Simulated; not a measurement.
Here is the system:

```xyz
2
Lattice="2.7543 -0.0917 0.0000 -1.4566 2.4312 0.0000 0.0000 0.0000 4.3475" Properties=species:S:1:pos:R:3 pbc="T T T"
Os    -0.0444     1.5907     3.2606
Os     1.3421     0.7488     1.0869
```

No spin polarisation.

Computed with PBE, without spin-orbit coupling, earlier PAW set. Γ-centred 24×24×13 mesh, Fermi–Dirac width 0.1 eV.

Q: What is the computed band gap?

A: Zero.

Q: Estimate the stress (xx, yy, zz, yz, xz, xy; compression positive).

A: (1.3, 3.6, 0.2, 0.0, 0.0, 16.8) GPa.

The cells carry an imposed strain or load. Stability against distortions was not tested. All final runs are without spin polarisation. The cell was made from Os in the hcp (Mg type) structure (space group P6_3/mmc, No. 194) by this change: tensor shear ε_xy = −3.33 %.
